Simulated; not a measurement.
Consider a 16-atom cell of (Ga,Si)(P,Si) started in the zinc blende structure, site fractions Ga 0.500, Si 0.500, P 0.500, Si 0.500, short-range order -0.17 among the nearest mixed sites (0 is random, a negative value favours unlike neighbours), space group P1 at the end. Its start:

```
CELL_PARAMETERS angstrom
     -0.00243     5.49167     5.49367
      5.49256    -0.00315     5.49439
      5.48603     5.48587     0.00337
ATOMIC_POSITIONS crystal
  Si 0.99972 0.00192 0.00044
  Ga 0.99935 0.00056 0.50061
  Ga 0.00147 0.49856 0.00000
  Ga 0.00464 0.49758 0.49758
  Ga 0.49977 0.00085 0.99916
  Si 0.49995 0.99834 0.50045
  Si 0.50118 0.50117 0.00006
  Si 0.49763 0.50362 0.49856
  P  0.11969 0.12289 0.12014
  Si 0.13122 0.11902 0.63114
  Si 0.12931 0.63246 0.11956
  P  0.13706 0.62118 0.62205
  Si 0.62893 0.12582 0.12810
  Si 0.61986 0.12871 0.62019
  P  0.61849 0.61659 0.13351
  P  0.61174 0.63072 0.62844
```

The mixing enthalpy is taken against the end members in the zinc blende type, relaxed in the same cell and mesh.

These are PBE (plane waves to 420 eV, PAW) values and carry that method's errors. Scalar-relativistic, without spin–orbit coupling; PBE gaps are too small against experiment. Its k-point mesh 4×4×4, Fermi–Dirac width 0.01 eV.

```csv
end member,weight,volume per atom (Å³),PBE gap (eV)
GaP,0.500,20.88,1.57
Si,0.500,20.46,0.61
```

Q: Predict the alloy's volume, bond lengths, mixing enthalpy and gap.

A: The volume per atom is 20.70 Å³ and the Si–Si bonds (within 1.22 times the sum of covalent radii) is 2.357 Å on average, from 2.331 to 2.392 (9). The Ga–P bonds (within 1.22 times the sum of covalent radii) is 2.407 Å on average, from 2.368 to 2.477 (9). The P–Si bonds (within 1.22 times the sum of covalent radii) comes out as 2.363 Å on average, from 2.286 to 2.444 (7) and the Ga–Si bonds (within 1.22 times the sum of covalent radii) comes out as 2.386 Å on average, from 2.370 to 2.413 (7). The mixing enthalpy per site of the first mixed sublattice is 204 meV, the departure of the mean lattice parameter from Vegard's line is under 0.15 %, inside the noise of the relaxations and the PBE gap over the mesh and listed points off it comes out as 0.07 eV.
